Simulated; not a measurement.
We look at the formation energy of V_Os in Os (hcp, P6₃/mmc). Reaction: 35 Os (hcp) → cell A.

Cell A: a supercell of 36 sites of Os (hcp, P6₃/mmc) with one empty Os site amid 12 Os; spin state with PBE: run without spin, k-point mesh 5×5×4.
```
Os
1.0
    8.26378     0.00000     0.00000
   -4.13189     7.15665     0.00000
    0.00000     0.00000     8.69412
Os
35
Direct
  0.10918   0.21836   0.24946
  0.00000   0.00000   0.50000
  0.10918   0.21836   0.75054
  0.00011   0.33529   0.00000
  0.11158   0.55579   0.25035
  0.00120   0.33292   0.50000
  0.11158   0.55579   0.74965
  0.00011   0.66481   0.00000
  0.10918   0.89082   0.24946
  0.00120   0.66829   0.50000
  0.10918   0.89082   0.75054
  0.33519   0.99989   0.00000
  0.44285   0.22142   0.25046
  0.33171   0.99880   0.50000
  0.44285   0.22142   0.74954
  0.33519   0.33529   0.00000
  0.44421   0.55579   0.25035
  0.33171   0.33292   0.50000
  0.44421   0.55579   0.74965
  0.33333   0.66667   0.00000
  0.44421   0.88842   0.25035
  0.33333   0.66667   0.50000
  0.44421   0.88842   0.74965
  0.66471   0.99989   0.00000
  0.77858   0.22142   0.25046
  0.66708   0.99880   0.50000
  0.77858   0.22142   0.74954
  0.66667   0.33333   0.00000
  0.77858   0.55715   0.25046
  0.66667   0.33333   0.50000
  0.77858   0.55715   0.74954
  0.66471   0.66481   0.00000
  0.78164   0.89082   0.24946
  0.66708   0.66829   0.50000
  0.78164   0.89082   0.75054
```

Reference: Os (hcp, P6₃/mmc), 36 atoms in the cell, the relaxed perfect crystal repeated, atoms not moved again; spin state with PBE: run without spin, k-point mesh 5×5×4 on the run's own vectors.

All numbers come from an electronic-structure code, plane waves with PAW, its PAW set soft_1, cutoff 420 eV. The structures are at rest with PBE, within the held lattices. Neutral cells; Fermi-Dirac smearing of at most 0.10 eV in the solids, energies taken to zero width. Larger cells are relaxed from a start prepared with the learned potential CHGNet, on a coarser mesh till forces fall under 0.03 eV/Å, which some starts already meet. A dispersion term (D3(BJ), or D4 for r2SCAN) was computed beside these levels and is taken off wherever the name lacks it. Space groups of crystals are read within 0.01 Å. Nuclei at rest; no vibrational terms. Cells are local rest points, mostly with their start's symmetry. The runs are scalar-relativistic, without spin-orbit coupling. Values are for these cell sizes. Mesh and cell size may move defect energies by 0.1 eV or more. Cell A has symmetry P-6m2 within 0.02 Å and got no random move, so less symmetric positions, which may lie lower, weren't tried.

Task: What value does PBE give?

Result: 3.09 eV, for 35 Os (hcp) → cell A.
